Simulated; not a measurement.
# A computed series for CuI: alloy series

Take CuI in the zinc blende structure (space group F-43m, No. 216; a = 6.0793 Å) as the base.

The other end (x = 1) is AgI in the zinc blende structure (space group F-43m, No. 216): 36.40 Å³/atom, gap 1.34 eV.

Ag replaces a fraction x of Cu; each row is one arrangement (x, atoms in the cell, starting space group or random), fully relaxed.

Levels (PAW): PBE (420 eV, spin-orbit coupling left out); r2SCAN (500 eV, no spin-orbit coupling).

The base cell above is that of PBE; each level relaxes its own structures.

| case | shortest interatomic distance, PBE | shortest interatomic distance, r2SCAN |
|---|---|---|
| x(Ag) = 0.25, 8 atoms, Amm2 | 2.632 Å | 2.611 Å |
| x(Ag) = 0.5, 4 atoms, P-4m2 | 2.651 Å | [?] |
| x(Ag) = 0.75, 8 atoms, Amm2 | 2.656 Å | [?] |

Problem. Some entries are withheld; estimate them.

Solution. 
- x(Ag) = 0.5, 4 atoms, P-4m2, shortest interatomic distance, r2SCAN: 2.625 Å
- x(Ag) = 0.75, 8 atoms, Amm2, shortest interatomic distance, r2SCAN: 2.630 Å

PBE lies above r2SCAN in every row, by 0.021 Å to 0.026 Å. They put the cases in the same order.

These are small ordered cells, not random alloys; other orderings at the same x differ. Spin-orbit coupling, missing from the scalar runs, can matter with I. Stability against distortions was not tested. The final runs are not spin-polarised.
